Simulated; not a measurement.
# Be: response to strain

Base system: Be in the hcp (Mg type) structure (space group P6_3/mmc, No. 194; relaxed with 0.1 eV smearing).

```yaml
crystal:
  lattice:
    - [2.26274, 0.00000, 0.00000]
    - [-1.13137, 1.95959, 0.00000]
    - [0.00000, 0.00000, 3.56641]
  atoms:
    - { symbol: Be, position: [0.66667, 0.33333, 0.75000] }
    - { symbol: Be, position: [0.33333, 0.66667, 0.25000] }
```

Cartesian axes are those of the cell as printed.

Strains are applied to the cell and any free atomic positions relax; under biaxial strain the out-of-plane vector relaxes too.

Method: DFT with PBE, PAW potentials and a 420 eV plane-wave cutoff, no SOC.

Candidates:
(a) biaxial strain −2.50 %, plane normal [001], relaxed out of plane
(b) biaxial strain +2.50 %, plane normal [001], relaxed out of plane
(c) biaxial strain +1.00 %, plane normal [001], relaxed out of plane
(d) biaxial strain −1.50 %, plane normal [001], relaxed out of plane
(e) biaxial strain +0.50 %, plane normal [001], relaxed out of plane

Notes on the quantities. in-plane stress: mean in-plane stress (compression positive).

### Question
Estimate the in-plane stress of each in GPa, and list them from the highest to the lowest.

### Answer
(a) biaxial strain −2.50 %, plane normal [001], relaxed out of plane (+9.7 GPa), (d) biaxial strain −1.50 %, plane normal [001], relaxed out of plane (+5.5 GPa), (e) biaxial strain +0.50 %, plane normal [001], relaxed out of plane (-1.7 GPa), (c) biaxial strain +1.00 %, plane normal [001], relaxed out of plane (-3.3 GPa), (b) biaxial strain +2.50 %, plane normal [001], relaxed out of plane (-7.6 GPa)

Stability against distortions was not tested.
